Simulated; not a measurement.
Take Si in the diamond structure (space group Fd-3m, No. 227) as the base.

```
Si
1.0
    0.00000     2.73515     2.73515
    2.73515     0.00000     2.73515
    2.73515     2.73515     0.00000
Si
2
Direct
  0.00000   0.00000   0.00000
  0.25000   0.25000   0.25000
```

Cartesian axes are those of the cell as printed.

Computed with an electronic-structure code, PBE, PAW, cutoff 420 eV, no spin-orbit coupling.

Strains are applied to the cell and any free atomic positions relax; under biaxial strain the out-of-plane vector relaxes too.

One change was made to it. Results:

```csv
quantity,base,after
band gap,0.61 eV,0.38 eV
"valence-band top at Γ (three highest levels, from the VBM)","0.00, 0.00, 0.00 eV","0.00, 0.00, -0.26 eV"
```

Task: What was done to the base?
(A) biaxial strain −2.00 %, plane normal [001], relaxed out of plane
(B) biaxial strain +2.50 %, plane normal [001], relaxed out of plane
(C) biaxial strain −2.50 %, plane normal [001], relaxed out of plane

Result: A, biaxial strain −2.00 %, plane normal [001], relaxed out of plane. For comparison, the band gap in the other runs: biaxial strain +2.50 %, plane normal [001], relaxed out of plane gives 0.22 eV; biaxial strain −2.50 %, plane normal [001], relaxed out of plane gives 0.32 eV.

Whether these cells are dynamically stable was not tested. The zero or small gap of Si under biaxial strain +2.50 %, plane normal [001], relaxed out of plane can change with the level of theory.
